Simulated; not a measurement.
**Step by step: formation energy of SiC (Fd-3c) from the elements**

Consider the formation energy of SiC (Fd-3c) from the elements. Reaction: C (graphite) + Si (diamond) → SiC (Fd-3c). Negative: the products are lower in energy. The value is per atom of the solid.

SiC (Fd-3c), 48 atoms in the primitive cell, which is the one computed and is a quarter of the conventional cell given below; this is a structure built by hand that this text hasn't matched to a measured one. Conventional cell: a = 15.1240 Å, b = 15.1240 Å, c = 15.1240 Å, α = 90.00°, β = 90.00°, γ = 90.00°.

Method: PAW, neutral cells at 0 K with nuclei at rest, on structures from PBE+D3(BJ). The program runs with its default PAW set. Other levels take these structures. The lattices are those relaxed with PBE+D3(BJ), so at other levels the solids can be strained, which adds to the spread. Larger cells are relaxed from a start prepared with the learned potential CHGNet, on a coarser mesh till forces fall under 0.03 eV/Å, which some starts already meet. A dispersion term (D3(BJ), or D4 for r2SCAN) was computed beside these levels and is taken off wherever the name lacks it.

Total energies of the cells in eV, at zero smearing width. They compare only within one column; the weights balance every element.

```
cell          atoms  weight        r2SCAN          RPBE
------------  -----  ------  ------------  ------------
SiC (Fd-3c)      48      +1  -21361.63532  -21369.71566
C (graphite)      4      −6   -1006.66207   -1008.87576
Si (diamond)      2     −12   -1278.13086   -1277.78502
```

r2SCAN: (-21361.63532) − 6 × (-1006.66207) − 12 × (-1278.13086) = 15.907 eV; dividing by 48 atoms gives 0.33 eV/atom.

RPBE: (-21369.71566) − 6 × (-1008.87576) − 12 × (-1277.78502) = 16.959 eV; dividing by 48 atoms gives 0.35 eV/atom.

What follows from the r2SCAN value: A formula unit of SiC has 2 atoms, so it forms with 0.3314 × 2 = 0.663 eV, or 64.0 kJ/mol at 96.485 kJ/mol per eV.
